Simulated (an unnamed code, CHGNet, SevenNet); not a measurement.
InSe (P-6m2, No. 187; cell taken from a computed entry): properties by level of theory

```csv
level (code),equilibrium lattice constant a (Å),c axis length (Å)
CHGNet 0.3.0,4.125,…
SevenNet-l3i5,4.092,19.595
PBE (unnamed code),…,18.640
PBE-D3(BJ) (unnamed code),…,…
r²SCAN+rVV10 (unnamed code),…,16.839
```

Task: Fill in the missing entries.

Result: 
- CHGNet 0.3.0, c axis length (Å): 17.241
- PBE (unnamed code), equilibrium lattice constant a (Å): 4.087
- PBE-D3(BJ) (unnamed code), equilibrium lattice constant a (Å): 4.036
- PBE-D3(BJ) (unnamed code), c axis length (Å): 16.613
- r²SCAN+rVV10 (unnamed code), equilibrium lattice constant a (Å): 4.019

Caveats: the cell comes from a level without a dispersion term, which matters for the spacing of layers, chains or molecules (PBE); the layers keep the same stacking as under PBE but lie further apart (SevenNet-l3i5); the relaxation could not lower the start's symmetry, so the cell can be a saddle point above a distorted one (CHGNet 0.3.0, SevenNet-l3i5, PBE, PBE-D3(BJ)). The unnamed code's density-functional and Hartree–Fock values are scalar-relativistic unless marked +SOC, with PAW data made under PBE.
